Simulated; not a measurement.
Input:

```
CELL_PARAMETERS angstrom
      3.98928     0.00000     0.00000
      0.00000     3.98928     0.00000
      0.00000     0.00000     4.21068
ATOMIC_POSITIONS crystal
  K  0.00000 0.00000 0.00000
  Ta 0.50000 0.50000 0.50000
  O  0.00000 0.50000 0.50000
  O  0.50000 0.50000 0.00000
  O  0.50000 0.00000 0.50000
```

No spin polarisation.

All numbers come from r2SCAN, no spin-orbit coupling, earlier PAW set. k-mesh 8×8×8 (Γ-centred); smearing 0.05 eV (Fermi–Dirac).

Problem. Predict the band gap, stress and gap character.

Solution. 
- Band gap = 2.42 eV
- Stress (xx, yy, zz, yz, xz, xy; compression positive) = (-4.03, -4.03, -19.22, 0.00, 0.00, 0.00) GPa
- Gap character = indirect, A → Γ

With Ta present, leaving out spin-orbit coupling can change the band edges. The cells carry an imposed strain or load. No phonon test of stability was made. The cell was made from KTaO$_{3}$ in the cubic perovskite structure (space group Pm-3m, No. 221) by this change: uniaxial strain ε_zz = +5.55 %.
